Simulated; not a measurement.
Start from SnTe in the rock salt structure (space group Fm-3m, No. 225; a = 6.409 Å). Axes: x, y, z lie along the cube axes.

All numbers come from PBE/PAW, no spin-orbit coupling, earlier PAW set.

Strains are applied to the cell and any free atomic positions relax; under biaxial strain the out-of-plane vector relaxes too.

One change was made to it. Results:

The band gap rises by 0.22 eV, from 0.05 eV to 0.27 eV; the energy grows by 30 meV/atom; the pressure shrinks by 2.922 GPa, from 0.01 GPa to -2.92 GPa.

Problem. What was done to the base?
A) biaxial strain −1.77 %, plane normal [110], relaxed out of plane
B) isotropic strain +1.17 %
C) isotropic strain +2.96 %

Solution. C, isotropic strain +2.96 %. For comparison, the band gap in the other runs: isotropic strain +1.17 % gives 0.14 eV; biaxial strain −1.77 %, plane normal [110], relaxed out of plane gives zero.

Spin-orbit coupling, missing from the scalar runs, can matter with Te. No phonon test of stability was made. The final runs are not spin-polarised. The zero or small gap of SnTe can change with the level of theory.
